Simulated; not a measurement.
**KCl: response to strain**

Base system: KCl in the rock salt structure (space group Fm-3m, No. 225).

```
CELL_PARAMETERS angstrom
      0.00000     3.12135     3.12135
      3.12135     0.00000     3.12135
      3.12135     3.12135     0.00000
ATOMIC_POSITIONS crystal
  K  0.00000 0.00000 0.00000
  Cl 0.50000 0.50000 0.50000
```

Cartesian axes are those of the cell as printed.

Strains are applied to the cell and any free atomic positions relax; under biaxial strain the out-of-plane vector relaxes too.

Level of theory: PBEsol, PAW, cutoff 420 eV, spin-orbit coupling left out.

Notes on the quantities. pressure: mean of the normal stresses, compression positive; energy relative to the base: free energy F.

```csv
variant,pressure,shortest interatomic distance,energy relative to the base
base,0.1 kbar,3.121 Å,0 meV/atom
"biaxial strain −2.50 %, plane normal [111], relaxed out of plane",4.8 kbar,3.097 Å,+3.3 meV/atom
"biaxial strain −2.08 %, plane normal [111], relaxed out of plane",3.9 kbar,3.101 Å,+2.3 meV/atom
"biaxial strain −1.67 %, plane normal [111], relaxed out of plane",3.1 kbar,3.105 Å,+1.5 meV/atom
"biaxial strain −0.83 %, plane normal [111], relaxed out of plane",1.5 kbar,3.113 Å,+0.4 meV/atom
"biaxial strain −0.42 %, plane normal [111], relaxed out of plane",0.8 kbar,3.118 Å,+0.1 meV/atom
"biaxial strain +0.42 %, plane normal [111], relaxed out of plane",-0.7 kbar,3.126 Å,+0.1 meV/atom
"biaxial strain +1.67 %, plane normal [111], relaxed out of plane",-2.8 kbar,3.138 Å,+1.3 meV/atom
"biaxial strain +2.08 %, plane normal [111], relaxed out of plane",-3.4 kbar,3.142 Å,+2.1 meV/atom
"biaxial strain +2.50 %, plane normal [111], relaxed out of plane",-4.1 kbar,3.147 Å,+3.0 meV/atom
```

No phonon test of stability was made.
